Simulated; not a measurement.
# Co2C: response to strain

Consider Co$_{2}$C (space group Pnnm, No. 58; a = 4.301 Å, b = 4.314 Å, c = 2.840 Å; non-magnetic). Axes: x, y, z lie along a, b, c of the conventional cell.

Strains are applied to the cell and any free atomic positions relax; under biaxial strain the out-of-plane vector relaxes too.

The values are results of Kohn–Sham DFT with the PBEsol functional, run with PAW and 420 eV plane waves, no spin-orbit coupling, not measurements.

Notes on the quantities. pressure: mean of the normal stresses, compression positive.

| variant | pressure | shortest interatomic distance |
|---|---|---|
| base | 0.0 GPa | 1.877 Å |
| biaxial strain −4.85 %, plane normal [001], relaxed out of plane | 17.7 GPa | 1.800 Å |
| biaxial strain +1.54 %, plane normal [001], relaxed out of plane | -4.3 GPa | 1.875 Å |
| uniaxial strain ε_zz = +2.23 % | (withheld) | 1.880 Å |
| uniaxial strain ε_zz = +2.59 % | -7.1 GPa | 1.880 Å |

**Question.** Fill in the withheld entries from the trend.

**Answer.** 
- uniaxial strain ε_zz = +2.23 %, pressure: -6.2 GPa

Without a gap, meshes like the base's 11×11×16 leave anisotropic stresses uncertain by several tenths of a GPa, and small strain energies with them. Stability against distortions was not tested. Starting moments died away, wholly or in part, for the base; another magnetic solution may exist. All final runs are without spin polarisation.
